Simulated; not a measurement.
A structure of (Al,Ti)N alloy cell Al3TiN4 (rock salt start) off equilibrium:

```yaml
crystal:
  lattice:
    - [8.27408, 0.00372, -0.00110]
    - [0.00372, 8.26751, 0.00596]
    - [-0.00110, 0.00596, 8.25585]
  atoms:
    - { symbol: Ti, position: [0.49785, 0.99822, 0.00104] }
    - { symbol: Al, position: [0.75535, 0.25128, 0.00115] }
    - { symbol: Al, position: [0.74889, 0.00696, 0.25014] }
    - { symbol: Ti, position: [0.00347, 0.99119, 0.00387] }
    - { symbol: Al, position: [0.24231, 0.25016, 0.00398] }
    - { symbol: Ti, position: [0.49530, 0.50185, 0.00020] }
    - { symbol: Al, position: [0.75131, 0.74453, 0.99404] }
    - { symbol: Al, position: [0.25130, 0.00618, 0.25948] }
    - { symbol: Al, position: [0.49938, 0.25116, 0.25420] }
    - { symbol: Al, position: [0.75080, 0.49430, 0.24788] }
    - { symbol: Al, position: [0.50006, 0.00260, 0.50116] }
    - { symbol: Al, position: [0.74981, 0.25064, 0.50108] }
    - { symbol: Al, position: [0.75201, 0.99831, 0.74821] }
    - { symbol: Al, position: [0.99955, 0.49783, 0.99632] }
    - { symbol: Ti, position: [0.25440, 0.75381, 0.00629] }
    - { symbol: Al, position: [0.99903, 0.25132, 0.25521] }
    - { symbol: Al, position: [0.24725, 0.49554, 0.25312] }
    - { symbol: Ti, position: [0.50006, 0.75102, 0.23990] }
    - { symbol: Al, position: [0.00055, 0.00233, 0.50173] }
    - { symbol: Al, position: [0.24999, 0.25199, 0.50288] }
    - { symbol: Al, position: [0.49896, 0.49959, 0.49957] }
    - { symbol: Ti, position: [0.74983, 0.75024, 0.48871] }
    - { symbol: Al, position: [0.24861, 0.99802, 0.74484] }
    - { symbol: Ti, position: [0.49945, 0.24996, 0.76023] }
    - { symbol: Al, position: [0.75199, 0.49979, 0.74837] }
    - { symbol: Ti, position: [0.00050, 0.75307, 0.24436] }
    - { symbol: Al, position: [0.00025, 0.49837, 0.50120] }
    - { symbol: Al, position: [0.25118, 0.74850, 0.50154] }
    - { symbol: Al, position: [0.99970, 0.24941, 0.75023] }
    - { symbol: Al, position: [0.24651, 0.50152, 0.74928] }
    - { symbol: Al, position: [0.50225, 0.74976, 0.74463] }
    - { symbol: Al, position: [0.00014, 0.74732, 0.74676] }
    - { symbol: N, position: [0.75254, 0.25030, 0.25072] }
    - { symbol: N, position: [0.99940, 0.49155, 0.25309] }
    - { symbol: N, position: [0.00013, 0.25090, 0.50305] }
    - { symbol: N, position: [0.24715, 0.25070, 0.25315] }
    - { symbol: N, position: [0.49943, 0.49046, 0.25982] }
    - { symbol: N, position: [0.75087, 0.74902, 0.23439] }
    - { symbol: N, position: [0.00003, 0.01171, 0.26214] }
    - { symbol: N, position: [0.49988, 0.25120, 0.49715] }
    - { symbol: N, position: [0.75066, 0.49161, 0.49895] }
    - { symbol: N, position: [0.00789, 0.74977, 0.50637] }
    - { symbol: N, position: [0.75805, 0.24945, 0.75084] }
    - { symbol: N, position: [0.99950, 0.49952, 0.74580] }
    - { symbol: N, position: [0.99873, 0.25615, 0.00007] }
    - { symbol: N, position: [0.24991, 0.75176, 0.26318] }
    - { symbol: N, position: [0.50054, 0.01119, 0.26174] }
    - { symbol: N, position: [0.24890, 0.49719, 0.50086] }
    - { symbol: N, position: [0.49251, 0.75008, 0.50595] }
    - { symbol: N, position: [0.75039, 0.00896, 0.49956] }
    - { symbol: N, position: [0.24141, 0.24979, 0.75151] }
    - { symbol: N, position: [0.50075, 0.50703, 0.74020] }
    - { symbol: N, position: [0.75232, 0.74937, 0.75134] }
    - { symbol: N, position: [0.00007, 0.99934, 0.74184] }
    - { symbol: N, position: [0.50071, 0.25031, 0.01384] }
    - { symbol: N, position: [0.75766, 0.49612, 0.99818] }
    - { symbol: N, position: [0.99124, 0.73688, 0.98661] }
    - { symbol: N, position: [0.24977, 0.00450, 0.50192] }
    - { symbol: N, position: [0.24860, 0.74999, 0.74211] }
    - { symbol: N, position: [0.50104, 0.99274, 0.73974] }
    - { symbol: N, position: [0.23810, 0.49084, 0.00078] }
    - { symbol: N, position: [0.51266, 0.75018, 0.98242] }
    - { symbol: N, position: [0.75137, 0.00262, 0.99940] }
    - { symbol: N, position: [0.24980, 0.01198, 0.00169] }
```

Calculation: PBE (plane waves to 420 eV, PAW). Spin–orbit coupling is left out; the runs are not spin-polarised. Its k-point mesh 3×3×3, Fermi–Dirac width 0.05 eV.

### Question
What forces act on the atoms (eV/Å, in the order given), and what is the pressure?

### Answer
| atom | Fx | Fy | Fz |
|---|---|---|---|
| Ti1 | -0.305 | -0.511 | -0.068 |
| Al2 | 0.144 | -0.114 | 0.122 |
| Al3 | 0.129 | 0.099 | -0.085 |
| Ti4 | 0.207 | -0.469 | 0.459 |
| Al5 | -0.048 | 0.106 | 0.044 |
| Ti6 | -0.242 | 0.506 | 0.012 |
| Al7 | 0.136 | 0.211 | -0.085 |
| Al8 | -0.116 | 0.020 | -0.065 |
| Al9 | 0.014 | -0.019 | -0.001 |
| Al10 | 0.217 | -0.119 | -0.016 |
| Al11 | -0.169 | 0.025 | -0.052 |
| Al12 | 0.140 | -0.002 | -0.113 |
| Al13 | 0.168 | -0.074 | 0.118 |
| Al14 | -0.102 | -0.024 | 0.167 |
| Ti15 | -0.057 | 0.010 | 0.168 |
| Al16 | 0.067 | 0.049 | -0.161 |
| Al17 | -0.138 | -0.027 | 0.138 |
| Ti18 | -0.281 | -0.102 | -0.079 |
| Al19 | 0.148 | 0.084 | 0.012 |
| Al20 | -0.165 | -0.037 | -0.140 |
| Al21 | -0.146 | -0.115 | 0.031 |
| Ti22 | 0.034 | -0.010 | -0.052 |
| Al23 | -0.157 | -0.082 | -0.020 |
| Ti24 | -0.110 | 0.015 | 0.227 |
| Al25 | 0.212 | 0.122 | 0.020 |
| Ti26 | 0.196 | 0.332 | -0.267 |
| Al27 | 0.155 | -0.111 | -0.082 |
| Al28 | -0.094 | 0.054 | 0.124 |
| Al29 | 0.022 | 0.029 | -0.029 |
| Al30 | -0.157 | 0.120 | -0.194 |
| Al31 | -0.159 | 0.018 | 0.013 |
| Al32 | 0.059 | 0.077 | 0.063 |
| N33 | -0.228 | 0.008 | -0.082 |
| N34 | -0.004 | 0.287 | 0.063 |
| N35 | -0.022 | 0.089 | 0.030 |
| N36 | 0.204 | -0.057 | -0.066 |
| N37 | 0.027 | 0.591 | -0.294 |
| N38 | 0.004 | 0.106 | 0.523 |
| N39 | -0.054 | -0.360 | -0.318 |
| N40 | -0.022 | -0.033 | 0.377 |
| N41 | -0.066 | 0.650 | -0.054 |
| N42 | -0.713 | -0.133 | -0.018 |
| N43 | -0.772 | 0.008 | 0.093 |
| N44 | 0.006 | -0.180 | -0.013 |
| N45 | -0.114 | -0.196 | -0.084 |
| N46 | 0.034 | -0.063 | -0.698 |
| N47 | 0.016 | -0.587 | -0.241 |
| N48 | 0.080 | 0.068 | -0.019 |
| N49 | 0.702 | -0.001 | -0.300 |
| N50 | -0.072 | -0.638 | -0.054 |
| N51 | 0.800 | 0.009 | 0.061 |
| N52 | -0.076 | -0.513 | 0.257 |
| N53 | -0.113 | 0.027 | -0.293 |
| N54 | 0.002 | 0.043 | 0.253 |
| N55 | 0.196 | 0.168 | -0.638 |
| N56 | -0.542 | -0.104 | 0.056 |
| N57 | 0.412 | 0.300 | 0.058 |
| N58 | 0.112 | -0.091 | -0.065 |
| N59 | 0.158 | 0.015 | 0.440 |
| N60 | -0.041 | 0.525 | 0.240 |
| N61 | 0.781 | 0.228 | -0.016 |
| N62 | -0.284 | -0.143 | 0.581 |
| N63 | 0.113 | 0.149 | 0.050 |
| N64 | -0.126 | -0.233 | -0.042 |

Pressure: -0.56 GPa.
